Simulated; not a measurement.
Consider TlBiS₂ (space group R-3m, No. 166; a = 4.1572 Å, c = 22.3342 Å (hexagonal axes)). Axes: x lies along a and z along c of the hexagonal cell.

Computed with DFT with PBE, PAW potentials and a 420 eV plane-wave cutoff, spin-orbit coupling left out.

Before the change:

| Quantity | Result |
|---|---|
| Band gap | 0.50 eV |
| Valence-band top at Γ | 0.00, -1.44, -1.44 eV |

Perturbation: uniaxial strain ε_xx = −1.20 %, all other strain components held at zero, atoms relaxed at fixed cell.

How does this affect the band gap, valence-band top at Γ and energy relative to the base?

The band gap drops by 0.015 eV, from 0.50 eV to 0.48 eV; the valence-band top at Γ (three highest levels, from the VBM) goes from 0.00, -1.44, -1.44 eV to 0.00, -1.47, -1.51 eV; the energy grows by 1.0 meV/atom.

With Bi and Tl present, leaving out spin-orbit coupling can change the band edges. Stability against distortions was not tested.
